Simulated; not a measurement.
**Rb, response to strain**

Consider Rb in the bcc (W type) structure (space group Im-3m, No. 229; a = 5.5713 Å; relaxed with 0.1 eV smearing). Axes: x, y, z lie along the cube axes.

Strains are applied to the cell and any free atomic positions relax; under biaxial strain the out-of-plane vector relaxes too.

Calculations: PBEsol (plane waves to 420 eV, PAW, spin-orbit coupling left out).

| biaxial strain, plane normal [111], relaxed out of plane (%) | out-of-plane strain (%) |
|---|---|
| -2.5 | 1.51 |
| -2.08 | 1.23 |
| -1.67 | 0.83 |
| -1.25 | ? |
| -0.83 | 0.41 |
| -0.42 | 0.21 |
| 0 | 0.00 |

**Question.** Fit ε⊥ = −νε + γε² (strains in %) to the rows shown and predict the withheld row.

**Answer.** Least squares on the printed values gives ν = 0.40 (the biaxial Poisson response) and γ = 0.082 (largest residual 0.07 %); this predicts 0.63 %, and the run gives 0.63 %, in agreement.

Whether these cells are dynamically stable was not tested. The final runs are not spin-polarised.

The program is an electronic-structure code.
